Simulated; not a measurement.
# Zinc-blende ZnO under load (space group Imm2): band-edge transport data

Data:

```xyz
2
Lattice="-0.0167 2.2548 2.3090 2.2548 -0.0167 2.3090 2.2382 2.2382 0.0000" Properties=species:S:1:pos:R:3 pbc="T T T"
Zn     0.0000     0.0000     0.0079
O      3.3572     3.3572     3.4557
```

Level of theory: r2SCAN with spin-orbit coupling, rigid bands (plane waves, PAW). Condition of this run: uniaxial stress along [110] of 2 GPa (compression positive) (the target of the relaxation). Cell: cell and atoms relaxed with r2SCAN, then loaded as said.

The band gap is 1.09 eV and the electron conductivity mass (300 K, dilute) comes out as 0.194 (x), 0.194 (y), 0.20 (z) mₑ. The hole conductivity mass (300 K, dilute) is 1.50 (x), 1.50 (y), 1.71 (z) mₑ. The equal x and y values don't mean that the holes are isotropic in the plane: the principal axes there are [110] and [1-10], and holes conduct better along [110], the axis of the load, than along [1-10]. The effective density of states N_c (300 K) is 2.1e18 cm⁻³ and the effective density of states N_v (300 K) is 6.7e19 cm⁻³. The density-of-states mass, electrons comes out as 0.189 mₑ, the density-of-states mass, holes comes out as 1.93 mₑ and the Seebeck coefficient, n-type 1e19 cm⁻³, 300 K is -112 μV/K. The best n-type power factor at 300 K for τ = 10 fs (best of x, y and z; densities from 1e16 to 1e21 cm⁻³ tried, whether or not they can be reached) comes out as 1.69 μW/(cm·K²) at 1e19 cm⁻³. The Seebeck coefficient, p-type 1e19 cm⁻³, 300 K is 433 μV/K.

Rigid bands; masses and Seebeck coefficients take one relaxation time τ for all states and one kind of carrier; polarons and phonon drag are left out.

ZnO under load (space group Imm2) is not the form stable at room temperature and pressure; it is a metastable, high-pressure, high- or low-temperature or hypothetical form.
